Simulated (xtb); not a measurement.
xtb 6.7.1, GFN2-xTB: Zn(k2OAc)(Cp) (CC1[O][Zn+]<-[O]=1.c1cc[cH-]c1), 18 atoms. The geometry is a generated start, not checked to be a minimum at this level.

| Property | Result |
|---|---|
| run flags | --grad |
| method | GFN2-xTB |
| --acc | 1 (default) |
| --etemp (K) | 300 (default) |
| basis functions | 48 |
| valence electrons | 50 |

```xyz
18

Zn    -0.0431    -0.1523    -0.0399
C      2.3933     2.4224     1.2788
C      1.4202     1.4116     0.7496
O      0.2046     1.6929     0.6308
O      1.8120     0.2615     0.4304
H      3.3731     2.2528     0.8432
H      2.0364     3.4258     1.0676
H      2.4649     2.2947     2.3577
C     -0.5393    -2.2167    -0.5039
C     -0.6376    -1.4505    -1.6944
C     -1.6770    -0.4983    -1.5152
C     -2.2144    -0.6735    -0.2237
C     -1.5034    -1.7176     0.4168
H      0.0411    -3.1153    -0.3819
H     -0.1582    -1.6869    -2.6300
H     -2.0918     0.1285    -2.2872
H     -3.0886    -0.1796     0.1646
H     -1.7923    -2.1995     1.3368
```

Charge 0 and multiplicity 1 are set for this test and not shown to be the ground state.

One run each on 1 thread. Values of broydamp tried: 0.02, 0.05, 0.1, 0.2, 0.4 (default), 0.6, 0.8, 1.

**Question.** Which value of broydamp needs the fewest SCC iterations, and what happens away from it?

**Answer.** Fewest SCC iterations, within one of each other: 0.2 with 12, 0.4 (default) with 11. The count rises to 20 at 0.02. All converge to one solution.

```csv
broydamp,SCC iterations,end
0.02,20,same solution
0.05,18,same solution
0.1,16,same solution
0.2,12,same solution
0.4 (default),11,same solution
0.6,13,same solution
0.8,15,same solution
1,16,same solution
```
